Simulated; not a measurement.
# One base run on SrH₂I₂O₇ (P1, 24 atoms in the cell) and variants with one to three settings moved

```xyz
24
Lattice="6.5506 -3.8740 0.0000 6.5506 3.8740 0.0000 -6.0201 0.0000 6.5554" Properties=species:S:1:pos:R:3 pbc="T T T"
Sr     2.0710    -2.6750     4.9334
Sr     5.0476     2.6586     1.6709
I     -0.7006     0.2920     5.1760
I      4.8114     0.2485     4.4657
I      7.8401    -0.2495     1.3096
I      2.2885    -0.1787     1.9624
O     -1.8433     0.7395     6.5189
O      5.8935     0.6933     3.3364
O      8.9874    -0.6967    -0.0150
O      1.1375    -0.6663     3.2527
O     -0.0227    -1.3676     5.9236
O      4.0068    -1.2372     3.9279
O      7.1002     1.2511     0.6200
O      2.9556     1.2157     2.6762
O     -1.8019    -0.4858     4.0321
O      5.9283    -0.4858     5.7586
O      8.9170     0.5425     2.4839
O      1.0883     0.4899     0.7610
O      2.0015     2.5549     4.9494
O      5.0216    -2.6312     1.6822
H      2.2973     2.0862     4.2195
H      1.7950     2.1063     5.6781
H      4.7538    -2.1158     2.3524
H      5.3987    -2.0891     0.9891
```

Base run A: the program with PBEsol, default PAW files made with PBE, self-consistent single point.

Its settings: kpoints.mp_grid.grid = 3 3 3; hamiltonian.xc = pbesol; hamiltonian.pseudopotentials = {kind: paw} (the program's default PAW files); scf.occupations.method = fermi_dirac; scf.occupations.width = 0.1 eV.

The starting cell comes from a database of published, mostly measured structures (it also holds non-ambient and calculated ones), without a prior relaxation at this level. Its atoms were displaced at random from the sites of space group no. 15. Spin-orbit coupling is off except in run B. The base run's pressure of about 7 GPa is that of the displaced atoms in this fixed cell, so it does not by itself show how far the cell is from its equilibrium volume. In the base run, forces exceed 1 eV/Å. The program's pressure includes its estimate of the finite-basis (Pulay) stress.

ΔF is the free energy per atom less that of run A. A dash stands where there is no value to compare (another energy zero or no entropy term, no result, no spin, no clean gap, or a mesh too coarse for one). Absolute energies have different zeros for different potentials, functionals, Hubbard and dispersion terms and are not compared across them.

Run A gave: pressure (GPa) 7.36; largest force (eV/Å) 12.225; gap on the mesh (eV) 3.544.

Runs:
- B: hamiltonian.xc: pbesol → lda; magnetization.noncollinear: default → true; magnetization.spin_orbit: default → true [LDA (PW92) with spin-orbit coupling]
- C: scf.occupations.width: 0.1 eV → 0.8 eV
- D: scf.occupations.method: fermi_dirac → methfessel_paxton; scf.occupations.width: 0.1 eV → 0.3 eV
- E: crystal.symmetry.detect: default → false
- F: scf.convergence.dr2_threshold: default (1e-07 eV) → 0.0001 eV
- G: scf.mixing.algorithm: default (the program chose MSR1) → broyden; scf.mixing.beta: default → 1
- H: scf.eigensolver.kind: default (the program chose band_cg) → davidson
- I: scf.mixing.algorithm: default (the program chose MSR1) → anderson

Task: What does run B change against A?

Result: The pressure goes from 7.36 to 4.08 GPa and the largest force goes from 12.225 to 11.88 eV/Å.

Task: What does run C change against A?

Result: The free energy falls by 58.8 meV/atom, the pressure goes from 7.36 to 10.01 GPa, the largest force goes from 12.225 to 12.11 eV/Å and the gap on the mesh goes from 3.544 to 3.746 eV.

```tsv
run	ΔF (meV/atom)	pressure (GPa)	largest force (eV/Å)	gap on the mesh (eV)
A	0.00	7.36	12.225	3.544
B	–	4.08	11.880	–
C	-58.8	10.01	12.108	3.746
D	0.00	7.36	12.225	3.544
E	0.00	7.36	12.225	3.544
F	0.00	7.37	12.224	3.545
G	0.00	7.36	12.225	3.544
H	0.00	7.36	12.225	3.544
I	0.00	7.36	12.225	3.544
```

Keys are those of the program.
